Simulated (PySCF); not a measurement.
PySCF 2.14.0, WB97X/def2-svp: Mo(NMe)2(Cl)(OH) (C[N]=[Mo]([OH])([Cl])=[N]C), 14 atoms. The geometry is a generated start, not checked to be a minimum at this level.

```yaml
task: energy
method: wb97x
basis: def2-svp
mol.max_memory: 7000 MB
mf.init_guess: minao (default)
mf.DIIS: CDIIS (default)
mf.diis_space: 8 (default)
mf.conv_tol: 1e-09 (default)
mf.grids.level: 3 (default)
effective_core_potentials: those of the basis set, past Kr
basis functions (reference run): 154
grid points (reference run): 180096
```

```xyz
14

Mo     0.2237     0.7524     0.7804
N     -1.3741     0.1237     0.4942
C     -2.5407    -0.5599     0.0899
H     -2.2984    -1.3430    -0.6415
H     -3.0452    -1.0246     0.9449
H     -3.2420     0.1380    -0.3797
N      1.3565     0.2845    -0.4564
C      2.0980    -0.2740    -1.5200
H      2.6777    -1.1376    -1.1738
H      1.4383    -0.5998    -2.3362
H      2.8028     0.4625    -1.9209
Cl    -0.0300     2.9411     0.4429
O      0.8214     0.3226     2.4284
H      1.1120    -0.0858     3.2477
```

The reference run uses exact four-centre integrals. Single runs; times are not shown.

Settings tried, all else as in the reference:
- density fitting, auxbasis = autoaux
- COSX exchange (sgx_fit, pjs) with fitted J, mf.with_df.grids_level_i = 1, mf.with_df.grids_level_f = 4
- COSX exchange (sgx_fit, pjs) with fitted J, mf.with_df.grids_level_i = 1, mf.with_df.grids_level_f = 2 (default)
- COSX exchange (sgx_fit, pjs) with fitted J, mf.with_df.grids_level_i = 1, mf.with_df.grids_level_f = 1
- COSX exchange (sgx_fit, pjs) with fitted J, mf.with_df.grids_level_i = 1, mf.with_df.grids_level_f = 3
- density fitting of J alone, exact K
- density fitting, auxbasis = def2-universal-jfit
- density fitting

### Question
Which of these stay within 1.0 meV/atom in energy of the reference run?

### Answer
Within it: density fitting, auxbasis = autoaux; density fitting; COSX exchange (sgx_fit, pjs) with fitted J, mf.with_df.grids_level_i = 1, mf.with_df.grids_level_f = 1; COSX exchange (sgx_fit, pjs) with fitted J, mf.with_df.grids_level_i = 1, mf.with_df.grids_level_f = 4; density fitting of J alone, exact K; COSX exchange (sgx_fit, pjs) with fitted J, mf.with_df.grids_level_i = 1, mf.with_df.grids_level_f = 3; COSX exchange (sgx_fit, pjs) with fitted J, mf.with_df.grids_level_i = 1, mf.with_df.grids_level_f = 2 (default). Outside: density fitting, auxbasis = def2-universal-jfit.

| setting | energy against the reference |
|---|---|
| density fitting, auxbasis = autoaux | +0.041 meV/atom |
| density fitting | −0.16 meV/atom |
| COSX exchange (sgx_fit, pjs) with fitted J, mf.with_df.grids_level_i = 1, mf.with_df.grids_level_f = 1 | −0.18 meV/atom |
| COSX exchange (sgx_fit, pjs) with fitted J, mf.with_df.grids_level_i = 1, mf.with_df.grids_level_f = 4 | −0.25 meV/atom |
| density fitting of J alone, exact K | −0.25 meV/atom |
| COSX exchange (sgx_fit, pjs) with fitted J, mf.with_df.grids_level_i = 1, mf.with_df.grids_level_f = 3 | −0.25 meV/atom |
| COSX exchange (sgx_fit, pjs) with fitted J, mf.with_df.grids_level_i = 1, mf.with_df.grids_level_f = 2 (default) | −0.26 meV/atom |
| density fitting, auxbasis = def2-universal-jfit | +630 meV/atom |

Total energies are compared; such shifts often cancel in part in energy differences. sgx_fit (COSX, pjs=True) fits J as well, so its difference is the sum of the grid's shift in exchange and the fit's in Coulomb. def2-universal-jfit is made for Coulomb alone and misses functions that exchange needs. No test of the SCF solution's stability was run. Also tried and not ranked: density fitting, auxbasis = def2-universal-jkfit (same energy as a listed run). The tolerance is a choice made for this comparison.
